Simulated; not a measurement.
The starting structures come from a database of crystals and need not be the phases stable at ambient conditions.

 Where the default PAW files enter, the runs use the earlier of the program's two default sets.

## Evanescent states of MgCO$_{3}$ (R-3c, not sure to be the ambient phase, 10 atoms a cell, 9.3 Å³ an atom) along the normal of (001)

The numbers are results of PBEsol (plane waves, PAW), not measurements.

The gap is the functional's own. No spin-orbit coupling. Mid-gap values are interpolated on the energy grid.

Energies count from the valence-band top; κ is the least over a 12×12 mesh across the current.

| E (eV) | κ (1/Å) | where |
|---|---|---|
| 0.12 | 0.406 | off Γ |
| 0.34 | 0.508 | off Γ |
| 0.57 | 0.556 | off Γ |
| 0.81 | 0.587 | Γ |
| 1.03 | 0.604 | Γ |
| 1.26 | ? | Γ |
| 1.50 | ? | Γ |
| 1.73 | ? | Γ |
| 1.96 | ? | Γ |
| 2.19 | ? | Γ |
| 2.42 | ? | Γ |
| 2.65 | ? | Γ |
| 2.88 | ? | Γ |
| 3.10 | ? | Γ |
| 3.33 | ? | Γ |
| 3.56 | ? | Γ |
| 3.79 | 0.556 | Γ |
| 4.03 | 0.513 | Γ |
| 4.25 | 0.460 | Γ |
| 4.49 | 0.394 | Γ |
| 4.71 | 0.307 | Γ |
| 4.95 | 0.160 | Γ |

**Question.** Some entries are withheld; supply them.

**Answer.** 
- 1.26, κ (1/Å): 0.617
- 1.50, κ (1/Å): 0.629
- 1.73, κ (1/Å): 0.640
- 1.96, κ (1/Å): 0.649
- 2.19, κ (1/Å): 0.657
- 2.42, κ (1/Å): 0.665
- 2.65, κ (1/Å): 0.672
- 2.88, κ (1/Å): 0.668
- 3.10, κ (1/Å): 0.647
- 3.33, κ (1/Å): 0.622
- 3.56, κ (1/Å): 0.591
